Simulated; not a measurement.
# What biaxial strain −0.54 %, plane normal [001], relaxed out of plane does to ZnInGaO4

Base system: ZnInGaO$_{4}$ (space group R3m, No. 160), an ordered model with Ga and Zn in separate layers; in the real crystal (R-3m) they share one site at random.

```
CELL_PARAMETERS angstrom
      1.67802     0.96880     8.70383
     -1.67802     0.96880     8.70383
      0.00000    -1.93761     8.70383
ATOMIC_POSITIONS crystal
  In 0.99692 0.99692 0.99692
  Ga 0.21295 0.21295 0.21295
  Zn 0.78120 0.78120 0.78120
  O  0.13648 0.13648 0.13648
  O  0.87896 0.87896 0.87896
  O  0.28877 0.28877 0.28877
  O  0.70473 0.70473 0.70473
```

Cartesian axes are those of the cell as printed.

One thing is altered: compressive biaxial strain of 0.54 % in the plane normal to [001], as in epitaxy on a mismatched substrate; the out-of-plane cell vector and the atoms relax.

Calculations: PBE/PAW, no spin-orbit coupling. k-mesh 11×11×11 (Γ-centred); smearing 0.05 eV (Fermi–Dirac).

| quantity | base | changed | shift |
|---|---|---|---|
| space group | R3m (No. 160) | R3m (No. 160) | – |
| energy relative to the base (free energy F) | 0 meV/atom | +0.6 meV/atom | +0.6 meV/atom |
| pressure (mean of the normal stresses, compression positive) | 0.00 GPa | 0.93 GPa | +0.93 GPa |
| band gap | 1.11 eV | 1.12 eV | +0.003 eV |
| gap character | direct at Γ | direct at Γ | – |
| electron mass | 0.17 mₑ along c, 0.19 mₑ across (at Γ) | 0.17 mₑ out of plane, 0.19 mₑ in plane (at Γ) | – |
| valence-band top at Γ (three highest levels, from the VBM) | 0.00, 0.00, -0.48 eV | 0.00, 0.00, -0.50 eV | – |
| out-of-plane strain | – | +0.51 % | – |
| mean in-plane stress (compression positive) | – | +1.4 GPa | – |

Final structure (turned so that z lies along the plane normal):

```
CELL_PARAMETERS angstrom
      3.33791     0.00000     0.00000
      1.66895     2.89071     0.00000
      1.66895    -0.96357     8.74803
ATOMIC_POSITIONS crystal
  In 0.00626 0.99687 0.99060
  Ga 0.57410 0.21295 0.63885
  Zn 0.43823 0.78088 0.34265
  O  0.72664 0.13668 0.41004
  O  0.24179 0.87911 0.63732
  O  0.42271 0.28864 0.86593
  O  0.59027 0.70487 0.11460
```

Effective masses come from finite differences of ±0.01 Å⁻¹. Whether these cells are dynamically stable was not tested.
